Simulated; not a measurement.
Consider a (0001) superlattice of 1 layers of GaN and 5 of ZnO (both in the wurtzite type), in-plane lattice that of GaN; the cell holds Ga1N1Zn5O5.

Computed with PBE (plane waves to 420 eV, PAW). Spin–orbit coupling is left out; PBE gaps are too small against experiment. Its k-point mesh 9×9×2, Fermi–Dirac width 0.01 eV.

Task: Predict its period and gap.

Result: 
- period: 16.18 Å
- in-plane lattice vector: 3.218 Å
- strain of bulk ZnO held on this lattice, in plane and along the normal: -1.87 %, then +1.69 %
- PBE gap of the superlattice over the mesh and listed points off it: closed, bands overlapping by 0.2 eV
